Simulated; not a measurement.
Cs3Sb (Fm-3m, No. 225; cell taken from a computed entry), treated with G0W0@PBEsol (plane waves, hard PAW, contour deformation, complete-basis limit).

Run with largest k mesh 6×6×6 (not extrapolated in the mesh).

Cell (fixed, not relaxed at this level and not confirmed as the measured one):

Space group Fm-3m (No. 225); a = 9.246 Å, b = 9.246 Å, c = 9.246 Å, α = 90.00°, β = 90.00°, γ = 90.00°

| atom | site | symmetry | x | y | z |
|---|---|---|---|---|---|
| Cs | 8c | -43m | 0.2500 | 0.2500 | 0.2500 |
| Cs | 4b | m-3m | 0.5000 | 0.5000 | 0.5000 |
| Sb | 4a | m-3m | 0.0000 | 0.0000 | 0.0000 |
(The calculation used a cell of 4 atoms; values per cell refer to that cell.)

### Question
Predict the band gap.

### Answer

band gap: 1.40 eV

Note: the gap holds a correction of +0.07 eV to the complete basis.

Spin–orbit coupling is not included; with these elements it can move the gap by several tenths of an eV or more.

The program is a quantum-chemistry and plane-wave code.
